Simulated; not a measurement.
Worked example: relaxation of the atoms of zinc-blende GaN (F-43m, lowered to R3m by the displaced atom at the start; 2 atoms in the cell) in the unnamed code.

Method of the run: PBE (plane waves, PAW; the unnamed code).

The change in words: one atom moved by 0.15 angstrom; relax: default → atoms; relax.f_tol: default → 0.002 eV/Å. Reference geometry:
```xyz
2
Lattice="0.0000 2.2487 2.2487 2.2487 0.0000 2.2487 2.2487 2.2487 0.0000" Properties=species:S:1:pos:R:3 pbc="T T T"
Ga     0.0000     0.0000     0.0000
N      1.1243     1.1243     1.1243
```

Reference input (self-consistent single point, DFT, PBE, plane waves, default PAW files): basis.ecutwfc = 420 eV; kpoints.mp_grid.grid = 9 9 9; hamiltonian.xc = pbe; hamiltonian.pseudopotentials = {kind: paw} (the program's default PAW files); scf.occupations.method = fermi_dirac; scf.occupations.width = 0.02 eV. This run's input differs from it in these lines:

```diff
@@ -6,3 +6,3 @@
   atoms:
-    - { symbol: Ga, position: [0.000000, 0.000000, 0.000000] }
+    - { symbol: Ga, position: [0.019256, 0.019256, 0.019256] }
     - { symbol: N, position: [0.250000, 0.250000, 0.250000] }
@@ -17,2 +17,4 @@
   occupations: { method: fermi_dirac, width: 0.02 eV }
+relax:
+  f_tol: 0.002
 output:
```

The program printed (abridged):

```
   [... SCF lines of the steps left out ...]
relax step   1: F+E_penalty+E_count = -4167.70904948 eV  Δ(F+E_penalty+E_count) = +0.000e0 eV  max|allowed force component| = 1.597e0 eV/Å  Δτ_max = 0.0000 Å  (6 SCF iters, dr2 threshold 1.00e-7 eV, accepted)
relax step   2: F+E_penalty+E_count = -4167.81091218 eV  Δ(F+E_penalty+E_count) = -1.019e-1 eV  max|allowed force component| = 9.900e-1 eV/Å  Δτ_max = 0.0229 Å  (6 SCF iters, dr2 threshold 1.00e-4 eV, accepted)
relax step   3: F+E_penalty+E_count = -4167.89295928 eV  Δ(F+E_penalty+E_count) = -8.205e-2 eV  max|allowed force component| = 4.697e-3 eV/Å  Δτ_max = 0.0518 Å  (6 SCF iters, dr2 threshold 6.13e-5 eV, accepted)
relax step   4: F+E_penalty+E_count = -4167.89295928 eV  Δ(F+E_penalty+E_count) = -1.158e-9 eV  max|allowed force component| = 4.810e-3 eV/Å  Δτ_max = 0.0000 Å  (6 SCF iters, accepted)
relax step   5: F+E_penalty+E_count = -4167.89296202 eV  Δ(F+E_penalty+E_count) = -2.735e-6 eV  max|allowed force component| = 5.100e-6 eV/Å  Δτ_max = 0.0003 Å  (6 SCF iters, accepted)
the relaxation is at rest under the 6 symmetry operations that the run kept from its start: a minimum is not shown …
Free energy (F): -4167.892962 eV
Internal energy: -4167.892962 eV  (E = F + TS)
E sigma→0 (E₀):  -4167.892962 eV
Fermi energy:    10.637624 eV
--- Forces (eV/Å), atoms counted from 1 ---
  atom   1  Ga     0.00000520     0.00000520     0.00000520
  atom   2  N     -0.00000501    -0.00000501    -0.00000501
--- Stress (GPa, compression-positive) ---
        6.286358      -0.000025      -0.000025
       -0.000025       6.286358      -0.000025
       -0.000025      -0.000025       6.286358
  P = ⅓ Tr σ = 6.2864 GPa (62.864 kbar)
  The stress holds the Pulay correction. Without it, at fixed plane waves, as pw.x and ABINIT print it: P = 5.7700 GPa
--- Relaxed structure (5 steps of the walk, 5 accepted, 0 SCFs on fresh bases) ---
  F+E_penalty+E_count = -4167.89296202 eV   max|allowed force component| = 5.100e-6 eV/Å
  atoms:
    - { symbol: Ga, position: [0.009627956328966214, 0.00962795632896621, 0.009627956328966212] }
    - { symbol: N, position: [0.25962804367103376, 0.25962804367103376, 0.25962804367103376] }
```

The run converged.  The full log also holds: “iter 2 did not close the SCF: its close was put off for the readings that it lacked (scf_convergence_deferred on its scf_iter line)”. The full log also holds: “iter 3 did not close the SCF: its close was put off for the readings that it lacked (scf_convergence_deferred on its scf_iter line)”.

Summary of the result:
* **Free energy E − TS (on the zero of these files)**: -4167.8930 eV
* **Top of the valence band (on the code's own zero)**: 9.75 eV
* **Gap on the k-point mesh**: 1.76 eV
* **Pressure**: 6.29 GPa
* **Relaxation steps**: 5

The starting cell has typed, rounded lattice constants, without a prior relaxation at this level. Its lattice was rescaled by up to half a per cent. For this run, on top of that: one atom moved by 0.15 angstrom. The relaxation keeps the symmetry of its start, so its end need not be a minimum. The unnamed code's pressure includes its estimate of the finite-basis (Pulay) stress. Without the estimate this run gives 5.77 GPa.

Keys are those of the unnamed code.
